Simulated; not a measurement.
rock-salt ScAs (0 0 1) on zinc-blende GaAs (0 0 1) (film strained to the substrate, started from cuts of the bulks and a machine-learned relaxation)

A periodic stack without vacuum, rock-salt ScAs (0 0 1) on zinc-blende GaAs (0 0 1) (film strained to the substrate, started from cuts of the bulks and a machine-learned relaxation): substrate slab As5Ga6, film As4Sc4, surface cells [[1, 0], [1, 1]] and [[1, 0], [1, 1]], film strained by +4.8 and +4.8 %, outermost planes Ga/Ga and AsSc/AsSc as cut, which need not be the usual terminations and can put a slab off its formula.

The start was prepared with a machine-learned potential, and the result is one local minimum, with the in-plane cell held and forces under 0.04 eV/Å; the film can end far from its bulk form.

Method: PBE (plane waves to 420 eV, PAW). Spin–orbit coupling is left out; the runs are not spin-polarised; PBE gaps are too small against experiment. Its k-point mesh 8×8×1, Fermi–Dirac width 0.05 eV.

The interface area is 16.5 Å², the period is 26.26 Å and the gaps between the outermost planes at the two interfaces is 1.87 and 2.48 Å. The As–Ga contacts across the interfaces within 1.22 times the sum of covalent radii is 3, mean 2.68 Å, the Ga–Sc contacts across the interfaces within 1.22 times the sum of covalent radii is 2, mean 2.95 Å and the As–Sc contacts across the interfaces within 1.22 times the sum of covalent radii comes out as 1, mean 3.02 Å. The estimate of the barrier comes out as withheld, since the Fermi level falls at or inside a band of the host, which a slab this thin can't settle and the slope of the mean potential energy in the substrate is -4.1 MV/cm × e.

```yaml
crystal:
  lattice:
    - [4.06180, 0.00037, -0.10330]
    - [0.00007, 4.06276, 0.03073]
    - [-1.36591, 1.89402, 26.31544]
  atoms:
    - { symbol: As, position: [0.97192, 0.41089, 0.07734] }
    - { symbol: As, position: [0.08140, 0.30230, 0.30431] }
    - { symbol: As, position: [0.52736, 0.86065, 0.19476] }
    - { symbol: As, position: [0.19096, 0.18870, 0.52408] }
    - { symbol: As, position: [0.63595, 0.74608, 0.41399] }
    - { symbol: Ga, position: [0.99939, 0.88674, 0.13840] }
    - { symbol: Ga, position: [0.46203, 0.83546, 0.05911] }
    - { symbol: Ga, position: [0.10841, 0.77443, 0.35872] }
    - { symbol: Ga, position: [0.55387, 0.33252, 0.24936] }
    - { symbol: Ga, position: [0.22437, 0.65969, 0.57976] }
    - { symbol: Ga, position: [0.66243, 0.21816, 0.46832] }
    - { symbol: As, position: [0.31526, 0.06648, 0.75949] }
    - { symbol: As, position: [0.76166, 0.62165, 0.65102] }
    - { symbol: As, position: [0.41791, 0.97375, 0.96462] }
    - { symbol: As, position: [0.86543, 0.51508, 0.86099] }
    - { symbol: Sc, position: [0.81452, 0.56731, 0.75811] }
    - { symbol: Sc, position: [0.26663, 0.11595, 0.66141] }
    - { symbol: Sc, position: [0.91640, 0.47379, 0.96251] }
    - { symbol: Sc, position: [0.36533, 0.01403, 0.86094] }
```
